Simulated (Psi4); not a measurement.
Psi4 1.11, M06-2X/def2-svpd: Pb(NH2)(SiH3) ([NH2][Pb][SiH3]), 8 atoms. The geometry is a generated start, not checked to be a minimum at this level.

```yaml
task: gradient
method: m06-2x
basis: def2-svpd
memory: 7 GB
scf_type: df (default)
guess: auto, which took SAD (default)
diis_max_vecs: 10 (default)
scf_initial_accelerator: adiis (default)
e_convergence: 1e-08 (default)
d_convergence: 1e-08 (default)
effective_core_potentials: those of the basis set, past Kr
basis functions (reference run): 116
grid points (reference run): 1474995
```

```xyz
8

Pb     0.5262     0.4004     1.6448
N      0.8147     1.8574     0.1177
H      1.2383     2.7616     0.2557
H      0.5891     1.7805    -0.8600
Si    -0.5842    -1.3728    -0.0066
H      0.3242    -2.2594    -0.7403
H     -1.4330    -0.8318    -1.0716
H     -1.4753    -2.3360     0.6604
```

Yardstick: the run with dft_radial_points = 200, dft_spherical_points = 974, dft_pruning_scheme = none (default), which is not proven converged either. Each setting ran once; only counts and results are compared.

Settings tried, all else as in the reference:
- dft_radial_points = 99, dft_spherical_points = 590, dft_pruning_scheme = robust
- dft_radial_points = 25, dft_spherical_points = 50
- dft_radial_points = 99, dft_spherical_points = 590, dft_pruning_scheme = treutler
- dft_radial_points = 75 (default), dft_spherical_points = 302 (default), dft_pruning_scheme = robust
- dft_radial_points = 75 (default), dft_spherical_points = 434
- dft_radial_points = 99, dft_spherical_points = 590
- dft_radial_points = 75 (default), dft_spherical_points = 302 (default), dft_pruning_scheme = treutler
- dft_radial_points = 50, dft_spherical_points = 194
- dft_radial_points = 35, dft_spherical_points = 110
- dft_radial_points = 150, dft_spherical_points = 770
- dft_radial_points = 75 (default), dft_spherical_points = 302 (default)

Question: Sort the settings: which keep to the reference within 0.10 meV/atom in energy, 1.0 meV/Å in forces (largest component), and which don't?

Answer: Within it: dft_radial_points = 150, dft_spherical_points = 770. Outside: dft_radial_points = 75 (default), dft_spherical_points = 434; dft_radial_points = 75 (default), dft_spherical_points = 302 (default); dft_radial_points = 75 (default), dft_spherical_points = 302 (default), dft_pruning_scheme = robust; dft_radial_points = 75 (default), dft_spherical_points = 302 (default), dft_pruning_scheme = treutler; dft_radial_points = 99, dft_spherical_points = 590, dft_pruning_scheme = treutler; dft_radial_points = 99, dft_spherical_points = 590, dft_pruning_scheme = robust; dft_radial_points = 99, dft_spherical_points = 590; dft_radial_points = 35, dft_spherical_points = 110; dft_radial_points = 50, dft_spherical_points = 194; dft_radial_points = 25, dft_spherical_points = 50.

| setting | grid points | energy against the reference | difference in forces (largest component) |
|---|---|---|---|
| the reference | 1474995 | — | — |
| dft_radial_points = 150, dft_spherical_points = 770 | 879362 | −0.010 meV/atom | 0.42 meV/Å |
| dft_radial_points = 75 (default), dft_spherical_points = 434 | 250027 | +1.9 meV/atom | 16 meV/Å |
| dft_radial_points = 75 (default), dft_spherical_points = 302 (default) | 174089 | +1.8 meV/atom | 20 meV/Å |
| dft_radial_points = 75 (default), dft_spherical_points = 302 (default), dft_pruning_scheme = robust | 126933 | +1.7 meV/atom | 20 meV/Å |
| dft_radial_points = 75 (default), dft_spherical_points = 302 (default), dft_pruning_scheme = treutler | 106605 | +2.2 meV/atom | 29 meV/Å |
| dft_radial_points = 99, dft_spherical_points = 590, dft_pruning_scheme = treutler | 262084 | −0.66 meV/atom | 82 meV/Å |
| dft_radial_points = 99, dft_spherical_points = 590, dft_pruning_scheme = robust | 330796 | −1.0 meV/atom | 86 meV/Å |
| dft_radial_points = 99, dft_spherical_points = 590 | 445944 | −1.0 meV/atom | 86 meV/Å |
| dft_radial_points = 35, dft_spherical_points = 110 | 30138 | +17 meV/atom | 330 meV/Å |
| dft_radial_points = 50, dft_spherical_points = 194 | 75559 | +77 meV/atom | 1500 meV/Å |
| dft_radial_points = 25, dft_spherical_points = 50 | 9813 | −310 meV/atom | 1500 meV/Å |

Total energies are compared; such shifts often cancel in part in energy differences. The gradients leave out the derivatives of the grid weights. The tolerance is a choice made for this comparison.
